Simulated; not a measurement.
# What pressure 100 GPa does to PbTiO3

Start from PbTiO3 in the cubic perovskite structure (space group Pm-3m, No. 221; a = 3.9665 Å).

Modification: a hydrostatic pressure of 100 GPa.

Computed with PBE (PAW, spin-orbit coupling left out), earlier PAW set. Settings: 8×8×8 k-points, 0.05 eV Fermi–Dirac smearing.

The volume per atom decreases by 3.22 Å³, from 12.48 Å³ to 9.26 Å³ and the density rises by 2.81 g/cm³ to 10.87 g/cm³. The lattice parameter a drops by 0.376 Å (3.967 Å → 3.591 Å) and the shortest interatomic distance falls by 0.188 Å (1.983 Å → 1.795 Å). The enthalpy H = E + PV relative to the base's energy is +6.55 eV/atom and the band gap falls by 0.79 eV, from 1.66 eV to 0.87 eV. The width of the top valence band rises by 1.28 eV, from 1.20 eV to 2.48 eV.

Final structure:

```
CELL_PARAMETERS angstrom
      3.59073     0.00000     0.00000
      0.00000     3.59073     0.00000
      0.00000     0.00000     3.59073
ATOMIC_POSITIONS crystal
  Pb 0.00000 0.00000 0.00000
  Ti 0.50000 0.50000 0.50000
  O  0.00000 0.50000 0.50000
  O  0.50000 0.50000 0.00000
  O  0.50000 0.00000 0.50000
```

Spin-orbit coupling, missing from the scalar runs, can matter with Pb. Load acts through the strain it causes; cell and atoms are relaxed under it. Whether these cells are dynamically stable was not tested. No other phases were tried under pressure. The final runs are not spin-polarised. Many cubic perovskites are stable only at high temperature; tilts and polar distortions were not tested. This is not the structure that PbTiO3 has at room temperature and ambient pressure.
